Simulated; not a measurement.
Starting geometry of a relaxation of a model of amorphous carbon (C₇₂), as a relaxation without the moments of this run left it. It is a model cell: composition and starting density were chosen by hand, and all elements were melted together.

```
C
1.0
    8.44676     0.00000     0.00000
    0.00000     8.44676     0.00000
    0.00000     0.00000     8.44676
C
72
Direct
  0.75281   0.42619   0.83523
  0.57383   0.91629   0.03177
  0.14229   0.22602   0.54702
  0.39197   0.91083   0.51253
  0.92629   0.87006   0.05021
  0.46705   0.34265   0.79121
  0.13389   0.30618   0.22360
  0.89738   0.65100   0.24810
  0.01926   0.31956   0.49031
  0.54695   0.60606   0.71134
  0.38046   0.09282   0.90482
  0.23142   0.11407   0.82422
  0.42168   0.16306   0.42274
  0.40532   0.61843   0.62731
  0.70512   0.45040   0.29067
  0.41475   0.95796   0.01382
  0.99941   0.36634   0.33663
  0.88709   0.27551   0.06388
  0.18750   0.00266   0.16171
  0.27243   0.43230   0.22684
  0.21335   0.23481   0.70723
  0.65143   0.00604   0.35838
  0.96957   0.59514   0.98104
  0.80513   0.33288   0.68934
  0.91506   0.01844   0.12306
  0.33216   0.70613   0.13782
  0.09238   0.49902   0.03780
  0.24211   0.98632   0.50084
  0.70809   0.85524   0.28836
  0.65429   0.29349   0.33321
  0.76814   0.17251   0.70166
  0.61102   0.80713   0.15177
  0.89309   0.06073   0.65546
  0.42449   0.42927   0.29381
  0.77289   0.28895   0.94942
  0.67934   0.15285   0.86817
  0.68113   0.97546   0.90053
  0.92317   0.40127   0.60443
  0.97296   0.55651   0.62036
  0.49259   0.29379   0.36563
  0.18914   0.13533   0.26038
  0.85708   0.79563   0.51511
  0.24719   0.13940   0.42997
  0.50498   0.19492   0.85755
  0.10933   0.89465   0.52801
  0.86784   0.48293   0.28896
  0.18103   0.74352   0.55255
  0.58352   0.46246   0.78481
  0.50122   0.68047   0.17943
  0.09480   0.02690   0.87282
  0.80070   0.72796   0.80376
  0.84562   0.14650   0.17994
  0.13336   0.59276   0.60135
  0.27992   0.51030   0.64486
  0.34781   0.75495   0.55193
  0.87153   0.69517   0.64044
  0.72246   0.14755   0.29833
  0.06722   0.99395   0.03910
  0.31257   0.36716   0.72162
  0.30356   0.87638   0.11264
  0.23009   0.56116   0.13173
  0.82271   0.76380   0.35175
  0.54902   0.53623   0.25434
  0.50566   0.01799   0.44081
  0.94730   0.94173   0.54611
  0.95658   0.99313   0.79800
  0.93912   0.71105   0.10429
  0.84346   0.88909   0.88877
  0.84249   0.57475   0.88357
  0.63062   0.74684   0.75369
  0.58461   0.89752   0.76782
  0.04338   0.34871   0.07885
```

Computed with PBE, scalar-relativistic without spin-orbit coupling (plane waves to 420 eV, PAW). Sampling: one k-point at (1/4, 1/4, 1/4); Fermi-Dirac width 0.01 eV; collinear spin, started from moments on atoms (at the end a net moment of 0.0 μB, with unpaired spins of both signs, a broken-symmetry state; no other order was tried). The cell is held.

Neighbours within C-C 1.74 Å count as bonded.

### Question
What does the relaxation do?

### Answer
The energy falls by 0 meV/atom in 3 steps, and the largest force component goes from 0.08 to 0.028 eV/Å. The run converged. Stress components of up to 11.3 GPa stay. Mean coordination at one set of cut-offs (metal atoms count anions alone where O, N, F or Cl are present): C 3.11 to 3.11.
